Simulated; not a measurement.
System: antifluorite Li2Se. Method: PBE (plane waves, PAW).

Run with plane-wave cutoff 520 eV, 10×10×10 k mesh, scalar-relativistic PAW data made under PBE.

The cell has the measured lattice: a = 6.0019 Å, b = 6.0019 Å, c = 6.0019 Å, α = 90.00°, β = 90.00°, γ = 90.00°.

Give the computed Young modulus, Voigt–Reuss–Hill bulk modulus, elastic constant C44, polycrystal shear modulus (Hill average), Poisson ratio, elastic constant C11 and elastic constant C12.


- Young modulus: 63.1 GPa
- Voigt–Reuss–Hill bulk modulus: 34.0 GPa
- elastic constant C44: 27.8 GPa
- polycrystal shear modulus (Hill average): 26.5 GPa
- Poisson ratio: 0.190
- elastic constant C11: 66.9 GPa
- elastic constant C12: 17.5 GPa

Note: the cell isn't this level's own, so it is under some stress, which shifts stiffness and frequencies.

Elastic constants are with the ions relaxed.

Static lattice: no zero-point or thermal effects.

It cost about 2.7 core-minutes (a rough figure) of CPU time.

The program is a first-principles code.
